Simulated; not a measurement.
**Response to strain in WSe2**

Take WSe₂ (space group P6_3/mmc, No. 194; a = 3.279 Å, c = 12.786 Å; layered, stacked along the Cartesian z axis) as the base. Axes: x lies along a and z along c of the hexagonal cell.

Strains are applied to the cell and any free atomic positions relax; under biaxial strain the out-of-plane vector relaxes too.

Method: Kohn–Sham DFT with the PBE-D3(BJ) functional, run with PAW and 420 eV plane waves, without spin-orbit coupling.

Candidates:
(a) biaxial strain −0.60 %, plane normal [001], relaxed out of plane
(b) biaxial strain −2.40 %, plane normal [001], relaxed out of plane
(c) biaxial strain −1.80 %, plane normal [001], relaxed out of plane

**Question.** Order them by out-of-plane strain, lowest first.

**Answer.** (a) biaxial strain −0.60 %, plane normal [001], relaxed out of plane (+0.24 %), (c) biaxial strain −1.80 %, plane normal [001], relaxed out of plane (+0.69 %), (b) biaxial strain −2.40 %, plane normal [001], relaxed out of plane (+0.94 %)

No phonon test of stability was made.
